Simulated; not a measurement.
## Ni3Ge: pressure −1 GPa

The parent structure is Ni3Ge in the Cu3Au type structure (space group Pm-3m, No. 221; a = 3.534 Å; weakly magnetic (sensitive to the mesh)).

One thing is altered: a negative pressure, −1 GPa.

All numbers come from r2SCAN (PAW; 500 eV plane waves; scalar-relativistic without spin-orbit coupling), earlier PAW set. k-mesh 13×13×13 (Γ-centred); smearing 0.05 eV (Fermi–Dirac).

```yaml
volume_per_atom: 11.09 Å³ (base 11.04 Å³)
density: 9.31 g/cm³ (base 9.36 g/cm³)
lattice_parameter_a: 3.540 Å (base 3.534 Å)
shortest_interatomic_distance: 2.503 Å (base 2.499 Å)
band_gap: zero (base zero)
magnetic_state: weakly magnetic (sensitive to the mesh) (base weakly magnetic (sensitive to the mesh))
largest_site_moment: 0.04 μB (base 0.04 μB)
```

Final structure:

```
CELL_PARAMETERS angstrom
      3.53966     0.00000     0.00000
      0.00000     3.53966     0.00000
      0.00000     0.00000     3.53966
ATOMIC_POSITIONS crystal
  Ni 0.50000 0.00000 0.50000
  Ni 0.00000 0.50000 0.50000
  Ni 0.50000 0.50000 0.00000
  Ge 0.00000 0.00000 0.00000
```

Cost of the whole job for the changed cell (relaxation, final SCF and bands): around 2.0 core-minutes (rough).

Other magnetic orders, which the real material may have, were not ruled out. Load acts through the strain it causes; cell and atoms are relaxed under it. Stability against distortions was not tested. Starting moments died away, wholly or in part, for pressure −1 GPa and the base; another magnetic solution may exist.
